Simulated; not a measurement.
This concerns the energy of configuration A over configuration B. The value is E(A) − E(B).

Cell A: a slab of Au (fcc, Fm-3m) cut along (111), 38 atoms, hexagonal cell of 8.70 Å (65.6 Å²), symmetry P3m1 within 0.02 Å, 11.3 Å thick under 16 Å of vacuum, in-plane vectors held at the crystal's; planes from bottom to top: Au9 × 4 | N | O, its two faces unlike (dipole correction applied); added, foreign or displaced atoms, above the top plane: NO with no bond to the solid, its nearest contact N···Au 3.07 Å; spin state with PBE: parallel moments, net moment 0.9 μB a cell, k-point mesh 5×5×1.
```
Au36NO
1.0
    8.70324     0.00000     0.00000
    4.35162     7.53722     0.00000
    0.00000     0.00000    27.27930
Au N O
36 1 1
Direct
  0.99991   0.00009   0.29244
  0.33333   0.00009   0.29244
  0.66667   0.00000   0.29247
  0.00000   0.33333   0.29248
  0.33333   0.33324   0.29244
  0.66676   0.33324   0.29244
  0.99991   0.66667   0.29244
  0.33333   0.66667   0.29247
  0.66676   0.66667   0.29244
  0.11113   0.11108   0.38024
  0.44447   0.11110   0.38029
  0.77776   0.11110   0.38029
  0.11113   0.44446   0.38024
  0.44447   0.44440   0.38020
  0.77775   0.44446   0.38024
  0.11106   0.77780   0.38020
  0.44447   0.77780   0.38020
  0.77776   0.77780   0.38029
  0.88892   0.22225   0.46662
  0.22217   0.22225   0.46662
  0.55558   0.22217   0.46667
  0.88892   0.55550   0.46662
  0.22204   0.55537   0.46651
  0.55592   0.55537   0.46651
  0.88883   0.88892   0.46667
  0.22204   0.88926   0.46651
  0.55558   0.88892   0.46667
  0.99980   0.00021   0.55454
  0.33332   0.00021   0.55454
  0.66667   0.00000   0.55458
  0.00000   0.33333   0.55457
  0.33332   0.33314   0.55454
  0.66687   0.33314   0.55454
  0.99980   0.66666   0.55454
  0.33333   0.66667   0.55334
  0.66687   0.66666   0.55454
  0.33333   0.66667   0.66597
  0.33333   0.66667   0.70814
```

Cell B: a slab of Au (fcc, Fm-3m) cut along (111), 38 atoms, hexagonal cell of 8.70 Å (65.6 Å²), symmetry P3m1 within 0.02 Å, 13.6 Å thick under 17 Å of vacuum, in-plane vectors held at the crystal's; planes from bottom to top: Au9 × 4 | N | O, its two faces unlike (dipole correction applied); added, foreign or displaced atoms, above the top plane: NO with no bond to the solid, its nearest contact N···Au 5.31 Å; spin state with PBE: parallel moments, net moment 1.0 μB a cell, k-point mesh 5×5×1.
```
Au36NO
1.0
    8.70324     0.00000     0.00000
    4.35162     7.53722     0.00000
    0.00000     0.00000    30.29602
Au N O
36 1 1
Direct
  0.00000   0.00000   0.26462
  0.33334   0.00000   0.26462
  0.66667   0.00000   0.26461
  0.00000   0.33333   0.26462
  0.33334   0.33334   0.26462
  0.66666   0.33334   0.26462
  0.00000   0.66667   0.26462
  0.33333   0.66667   0.26462
  0.66666   0.66667   0.26462
  0.11112   0.11110   0.34369
  0.44445   0.11111   0.34369
  0.77778   0.11111   0.34369
  0.11112   0.44445   0.34369
  0.44444   0.44445   0.34370
  0.77776   0.44445   0.34369
  0.11112   0.77777   0.34370
  0.44444   0.77777   0.34370
  0.77778   0.77778   0.34369
  0.88889   0.22222   0.42140
  0.22222   0.22222   0.42140
  0.55556   0.22222   0.42141
  0.88889   0.55555   0.42140
  0.22222   0.55556   0.42143
  0.55555   0.55556   0.42143
  0.88889   0.88889   0.42141
  0.22222   0.88888   0.42143
  0.55556   0.88889   0.42141
  0.00000   0.00000   0.50051
  0.33333   0.00000   0.50051
  0.66667   0.00000   0.50050
  0.00000   0.33333   0.50051
  0.33333   0.33333   0.50051
  0.66667   0.33333   0.50051
  0.00000   0.66667   0.50051
  0.33333   0.66667   0.50053
  0.66667   0.66667   0.50051
  0.33333   0.66667   0.67590
  0.33333   0.66667   0.71394
```

Plane-wave PAW calculations with the program, its PAW set soft_1, cutoff 420 eV, 500 eV for r2SCAN. The structures are relaxed with PBE+D3(BJ) till forces are small, within the held lattices; other levels are single points on them. Neutral cells; Fermi-Dirac smearing of at most 0.10 eV in the solids, energies taken to zero width. The lattices are those relaxed with PBE+D3(BJ), so at other levels the solids can be strained, which adds to the spread. Larger cells are relaxed from a start prepared with the learned potential CHGNet, on a coarser mesh till forces fall under 0.03 eV/Å, which some starts already meet. A dispersion term (D3(BJ), or D4 for r2SCAN) was computed beside these levels and is taken off wherever the name lacks it. Space groups of crystals are read within 0.01 Å. Nuclei at rest; no vibrational terms. In cell B the molecule is nearly free: it hangs on the flat tail of the surface's attraction, where forces are small enough to end a relaxation, and isn't in a minimum of its own. The runs are scalar-relativistic, without spin-orbit coupling. No search over spin orders was made beyond those shown. Values are for these cell sizes. Small moments in a metal shrink under a smearing of 0.1 eV, so the spin state is less sure. Cell A has symmetry P3m1 within 0.02 Å and got no random move, so less symmetric positions, which may lie lower, weren't tried. Cell B has symmetry P3m1 within 0.02 Å and got no random move, so less symmetric positions, which may lie lower, weren't tried.

Problem. Give the value at the level r2SCAN+D4.

Solution. -0.14 eV for A less B, so A lies lower.

Problem. List the value at the remaining levels and say how far they part.

Solution. 
| Method | value (eV) | less r2SCAN+D4 |
|---|---|---|
| PBE | -0.02 | 0.12 |
| PBE+D3(BJ) | -0.14 | 0.00 |
| r2SCAN | -0.08 | 0.06 |

The levels shown span 0.12 eV, from PBE+D3(BJ) (-0.14) to PBE (-0.02).
